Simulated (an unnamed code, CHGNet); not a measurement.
For LiZnPS₄ (I-4, No. 82), the machine-learned potential CHGNet-r²SCAN (trained on r²SCAN data) gives:

```
Item                  Result
-------------------  -------
lattice parameter a  5.595 Å
lattice parameter c  9.297 Å
```

What does PBEsol in the unnamed code (plane waves, PAW) give for the same quantities?


- lattice constant a: 5.729 Å (goes up by 2.4 %)
- lattice parameter c: 8.876 Å (shrinks by 4.5 %)

Changes are worked out from the printed values.

Unless a cell is named, each level is at its own relaxed cell (CHGNet-r²SCAN 20.79, PBEsol 20.81 Å³/atom).

The unnamed code's density-functional and Hartree–Fock values are scalar-relativistic unless marked +SOC, with PAW data made under PBE.

The unnamed code is a first-principles code.
